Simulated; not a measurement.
The parent structure is MgS in the rock salt structure (space group Fm-3m, No. 225; a = 5.155 Å). Axes: x, y, z lie along the cube axes.

Structures relaxed with PBE-D3(BJ), PAW, 420 eV (no spin-orbit coupling).

Base:

Simulated powder pattern, Cu Kα, λ = 1.54184 Å (kinematic, ideal powder, no thermal factors, no anomalous dispersion; the 14 strongest lines at most, above 2 %, up to 2θ = 90°):

```csv
2θ (°),I/Imax (%),hkl
30.02,3.6,(111)
34.81,100,(200)
50.04,65,(220)
62.40,22,(222)
73.48,9.8,(400)
83.95,27,(420)
```

It is then changed as follows: uniaxial stress, 3 GPa tension along z; all other stress components relax to zero.

After the change:

Simulated powder pattern, Cu Kα, λ = 1.54184 Å (kinematic, ideal powder, no thermal factors, no anomalous dispersion; the 14 strongest lines at most, above 2 %, up to 2θ = 90°):

```tsv
2θ (°)	I/Imax (%)	hkl
29.88	5.6	(111)
33.99	54	(002)
34.96	100	(200)
49.56	68	(202)
50.28	33	(220)
62.08	33	(222)
71.55	5.3	(004)
73.85	9.7	(400)
82.18	15	(204)
83.84	14	(402)
84.40	14	(420)
```

The indices refer to the base's conventional cell; one index is shown for lines that coincide. The space group is now I4/mmm (No. 139).

Load acts through the strain it causes; cell and atoms are relaxed under it. Stability under load was not tested beyond the relaxation. The base started in Pnma and relaxed to Fm-3m at this level.
